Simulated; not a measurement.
# GaN under a change: uniaxial strain ε_xx = +2.40 %

Start from GaN in the wurtzite structure (space group P6_3mc, No. 186; a = 3.218 Å, c = 5.243 Å). Axes: x lies along a and z along c of the hexagonal cell.

Modification: the cell is stretched by 2.40 % along x with no lateral relaxation, atoms relaxed at fixed cell.

Method: PBE/PAW, no spin-orbit coupling. Γ-centred 12×12×6 mesh, Fermi–Dirac width 0.05 eV.

* **Volume per atom**: 12.04 Å³ (base 11.76 Å³)
* **Space group**: Cmc2_1 (No. 36) (base P6_3mc (No. 186))
* **Shortest interatomic distance**: 1.979 Å (base 1.967 Å)
* **Energy relative to the base (free energy F)**: +6.6 meV/atom
* **Pressure (mean of the normal stresses, compression positive)**: -3.88 GPa (base 0.00 GPa)
* **Band gap**: 1.52 eV (base 1.71 eV)
* **Gap character**: direct at Γ (base direct at Γ)
* **Electron mass**: 0.13 mₑ along z, 0.15 mₑ across (at Γ) (base 0.14 mₑ along c, 0.16 mₑ across (at Γ))
* **Hole mass**: 0.15 mₑ along y, 2.2 mₑ across (at Γ)
* **Valence-band top at Γ (three highest levels, from the VBM)**: 0.00, -0.03, -0.12 eV (base 0.00, 0.00, -0.04 eV)
* **Largest internal atomic displacement**: 0.013 Å
* **Stress (xx, yy, zz, yz, xz, xy; compression positive)**: (-7.33, -2.52, -1.80, 0.00, 0.00, 0.00) GPa

Masses are band curvatures over ±0.01 Å⁻¹ around the edge. No phonon test of stability was made. Labels are those of the standard path for the cell's own space group.
